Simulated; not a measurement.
All values below come from PBE (plane waves to 420 eV, PAW).

Host crystal: rock-salt ZrN, a metal or without a clear band gap (PBE).

Plane-averaged electrostatic potential energy along the normal, in eV from the Fermi level, for Mg on the 1x1 (100) surface of rock-salt ZrN (cut with top plane N + Zr), one in a 2x2 cell, started at the site 'top N':

| z (Å) | V (eV) |
|---|---|
| 5.20 | 2.24 |
| 5.49 | 2.24 |
| 5.78 | 2.23 |
| 6.07 | 2.23 |
| 6.36 | 2.22 |
| 6.64 | 2.20 |
| 6.93 | 2.17 |
| 7.22 | 2.11 |
| 7.51 | 1.99 |
| 7.80 | 1.76 |
| 8.09 | 1.29 |
| 8.38 | 0.29 |
| 8.67 | -1.89 |
| 8.96 | -7.41 |
| 9.24 | -16.42 |
| 9.53 | -21.91 |
| 9.82 | -19.87 |
| 10.11 | -12.64 |
| 10.40 | -6.16 |
| 10.69 | -3.32 |
| 10.98 | -4.22 |
| 11.27 | -10.04 |
| 11.56 | -18.69 |
| 11.84 | -22.75 |
| 12.13 | -18.96 |
| 12.42 | -10.77 |
| 12.71 | -4.82 |
| 13.00 | -3.03 |
| 13.29 | -4.64 |
| 13.58 | -10.32 |
| 13.87 | -18.49 |
| 14.16 | -22.65 |
| 14.44 | -19.03 |
| 14.73 | -10.44 |
| 15.02 | -4.19 |
| 15.31 | -2.88 |
| 15.60 | -5.24 |
| 15.89 | -11.96 |
| 16.18 | -19.79 |
| 16.47 | -22.17 |
| 16.76 | -16.89 |
| 17.04 | -8.02 |
| 17.33 | -2.35 |
| 17.62 | -0.01 |
| 17.91 | 0.87 |
| 18.20 | 0.76 |
| 18.49 | 0.08 |
| 18.78 | 0.03 |
| 19.07 | 1.00 |
| 19.36 | 2.13 |
| 19.64 | 2.77 |
| 19.93 | 3.15 |
| 20.22 | 3.38 |
| 20.51 | 3.51 |
| 20.80 | 3.58 |
| 21.09 | 3.63 |
| 21.38 | 3.65 |
| 21.67 | 3.66 |
| 21.96 | 3.67 |
| 22.24 | 3.67 |
| 22.53 | 3.67 |
| 22.82 | 3.67 |
| 23.11 | 3.67 |

Model: 33-atom slab, 7.0 Å thick at the start under the adsorbate (thin: gaps and levels are the slab's own), 5x5x1 mesh, Fermi-Dirac 0.1 eV, dipole correction, 16 atoms held, the rest relaxed; start symmetry kept, larger cells not searched; no spin, no spin-orbit, no U, no dispersion correction. At the end it is bonded to N + 4 Zr. In PBE it is, or lies within 0.03 eV of, the lowest of the starts that converged.

The surface cell has an area of 42.22 Å². What dipole along the normal does the step between the two vacuum levels imply?

the top vacuum level lies 1.43 eV above the bottom one; p = −ε₀ A ΔV (ε₀ = 0.005526 e/(V·Å)) gives -0.33 e·Å a cell.
